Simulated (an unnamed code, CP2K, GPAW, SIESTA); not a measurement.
Code comparison for SrCl₂ (P1, 3 atoms in the cell)

Band-structure calculation.

```xyz
3
Lattice="0.0000 3.4900 3.4900 3.4900 0.0000 3.4900 3.4900 3.4900 0.0000" Properties=species:S:1:pos:R:3 pbc="T T T"
Sr    -0.0228    -0.0011    -0.0406
Cl     1.7643     1.7074     1.7397
Cl     5.2385     5.2737     5.2809
```

Shared settings, as the unnamed code writes them: kpoints.mp_grid.grid = 4 4 4; scf.occupations.method = fermi_dirac; scf.occupations.width = 0.0037 Ry. Potentials and cutoffs stand in the table.

```json
[
 {"code": "GPAW", "model": "PBE, GPAW PAW datasets PBE (gpaw-data 1.0.1)", "gap along the path (eV)": "5.32", "smallest direct gap (eV)": "5.51", "cutoff": "550 eV"},
 {"code": "CP2K", "model": "PBE, GPW, DZVP-MOLOPT-SR-GTH basis, GTH-PBE potentials (GTH_POTENTIALS)", "gap along the path (eV)": "5.27", "smallest direct gap (eV)": "5.61", "cutoff": "grid 500 Ry"},
 {"code": "SIESTA", "model": "GGA PBE, numerical atomic orbitals DZP, PseudoDojo PBE standard norm-conserving potentials (rewritten from UPF to PSML)", "gap along the path (eV)": "5.16", "smallest direct gap (eV)": "5.51", "cutoff": "grid 400 Ry"},
 {"code": "unnamed code", "model": "PBE, default PAW files", "gap along the path (eV)": "5.32", "smallest direct gap (eV)": "5.50", "cutoff": "default"}
]
```

The spread over the programs that give each value: gap along the path within 0.16 eV; smallest direct gap within 0.11 eV.

CP2K and SIESTA use small atom-centred bases, whose incompleteness enters pressures, forces and empty levels differently from a plane-wave cutoff.

In the gap along the path, SIESTA stands apart from the plane-wave programs.

The starting cell has typed, rounded lattice constants, without a prior relaxation at this level. Its atoms were displaced at random from the sites of space group no. 225.

Left out of this page: Quantum ESPRESSO and Elk (not drawn, or without a comparable value); ABINIT (with a known weakness of the program).

Keys are those of the unnamed code.
